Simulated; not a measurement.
The parent structure is IrO2 in the rutile structure (space group P4_2/mnm, No. 136; a = 4.488 Å, c = 3.162 Å). Axes: x, y, z lie along a, b, c of the conventional cell.

Level of theory: plane-wave PAW DFT at the r2SCAN level (unnamed code 500 eV), without spin-orbit coupling, earlier PAW set.

Before the change:

```
Item                            Result
-----------------------------  -------
Shortest interatomic distance  1.958 Å
Pressure                       0.0 GPa
Band gap                          zero
```

One thing is altered: biaxial strain +1.60 %, plane normal [001], relaxed out of plane (Cartesian); in-plane vectors clamped, the third vector and the atoms free.

**Question.** Estimate the effect on the shortest interatomic distance.

**Answer.** The shortest interatomic distance grows by 0.0202 Å (1.958 Å → 1.979 Å).

**Question.** What does the calculation give for the pressure after the change?

**Answer.** The pressure (mean of the normal stresses, compression positive) goes from zero to -4.8 GPa.

**Question.** How does this affect the band gap?

**Answer.** The band gap remains zero.

Whether these cells are dynamically stable was not tested. No Hubbard U is applied, and correlation can decide whether such a compound is a metal. All final runs are without spin polarisation.
